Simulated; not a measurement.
Worked sum: energy of one form of CeTaN3 over another

We look at the energy of one form of CeTaN3 over another. The value is E(A) − E(B), in meV per atom.

A: CeTaN3 (R3c), 10 atoms in the cell; this is a cell from a database of computed structures that this text hasn't matched to a measured one; spin state with PBE: no moments.
```
CELL_PARAMETERS angstrom
      2.83809     1.63857     4.68352
     -2.83809     1.63857     4.68352
      0.00000    -3.27715     4.68352
ATOMIC_POSITIONS crystal
  Ce 0.47623 0.47623 0.47623
  Ce 0.97623 0.97623 0.97623
  Ta 0.21068 0.21068 0.21068
  Ta 0.71068 0.71068 0.71068
  N  0.04232 0.43202 0.85706
  N  0.43202 0.85706 0.04232
  N  0.85706 0.04232 0.43202
  N  0.93202 0.54232 0.35706
  N  0.35706 0.93202 0.54232
  N  0.54232 0.35706 0.93202
```

B: CeTaN3 (Pnma), 20 atoms in the cell; this is a structure built by hand that this text hasn't matched to a measured one; spin state with PBE: no moments.
```
CeTaN3
1.0
    0.00000     0.00000     5.60967
    5.72690     0.00000     0.00000
    0.00000     7.97701     0.00000
Ce Ta N
4 4 12
Direct
  0.00731   0.95328   0.75000
  0.99269   0.04672   0.25000
  0.50731   0.54672   0.25000
  0.49269   0.45328   0.75000
  0.50000   0.00000   0.50000
  0.00000   0.50000   0.50000
  0.00000   0.50000   0.00000
  0.50000   0.00000   0.00000
  0.69783   0.30293   0.44717
  0.30217   0.69707   0.55283
  0.19783   0.19707   0.55283
  0.80217   0.80293   0.44717
  0.80217   0.80293   0.05283
  0.19783   0.19707   0.94717
  0.30217   0.69707   0.94717
  0.69783   0.30293   0.05283
  0.10125   0.46856   0.25000
  0.89875   0.53144   0.75000
  0.60125   0.03144   0.75000
  0.39875   0.96856   0.25000
```

Method: PAW, neutral cells at 0 K with nuclei at rest, on structures from PBE. The program runs with its default PAW set. Other levels take these structures. The lattices are those relaxed with PBE, so at other levels the solids can be strained, which adds to the spread. Larger cells are relaxed on a coarser mesh till forces fall under 0.03 eV/Å, which some starts already meet. A dispersion term (D3(BJ), or D4 for r2SCAN) was computed beside these levels and is taken off wherever the name lacks it. Spin-orbit coupling is left out. Runs with 4f elements can settle in higher electronic states, so these values are less sure.

Total energies of the cells in eV, at zero smearing width. They compare only within one column; the weights balance every element.

```
cell              atoms  weight        r2SCAN        PBEsol
----------------  -----  ------  ------------  ------------
A: CeTaN3 (R3c)      10      +2  -35392.10413  -34867.36216
B: CeTaN3 (Pnma)     20      −1  -70784.56775  -69735.12696
```

r2SCAN: 2 × (-35392.10413) − (-70784.56775) = 0.359 eV; dividing by 20 atoms gives 18 meV/atom.

PBEsol: 2 × (-34867.36216) − (-69735.12696) = 0.403 eV; dividing by 20 atoms gives 20 meV/atom.

What follows from the r2SCAN value: Against the thermal energy at 300 K, k_BT = 25.9 meV, the difference of 18.0 meV per atom is 0.69 k_BT. To turn the order at 1000 K, where k_BT = 86.2 meV, the higher one would need 0.21 k_B per atom more entropy.
